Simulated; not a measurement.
Stacking variants in AgI

Take AgI (space group P6_3mc, No. 186; a = 4.435 Å, c = 14.611 Å; a layered polymorph of I-Ag-Ag-I sheets stacked along the Cartesian z axis, not the wurtzite β-AgI of the same space group) as the base.

Each stacking is fully relaxed; a/√3 is a third of the long diagonal of a hexagonal layer's cell, and shifts in brackets are in units of the in-plane vectors.

Levels (PAW): PBE-D3(BJ) (420 eV, no spin-orbit coupling); r2SCAN (500 eV, spin-orbit coupling left out); HSE06 (420 eV, no spin-orbit coupling); PBE+SOC (420 eV, noncollinear with spin-orbit coupling).

Band gaps by level, all at the geometries relaxed with PBE-D3(BJ):

| case | PBE-D3(BJ) | r2SCAN | HSE06 | PBE+SOC |
|---|---|---|---|---|
| base | 1.45 eV | 1.90 eV | 2.48 eV | 1.16 eV |
| one layer a cell, next layer shifted by a/√3 one way, start R-3m | 1.43 eV | 1.86 eV | 2.45 eV | 1.17 eV |
| one layer a cell, next layer not shifted, start P-3m1 | 1.44 eV | 1.89 eV | 2.47 eV | 1.16 eV |

Single points use the geometry relaxed with PBE-D3(BJ). The hybrid gap comes from the SCF mesh plus the semilocal run's edge points and a few special points and is an upper bound. Differences between runs with and without spin-orbit coupling are approximate. With I present, leaving out spin-orbit coupling can change the band edges. No phonon test of stability was made.
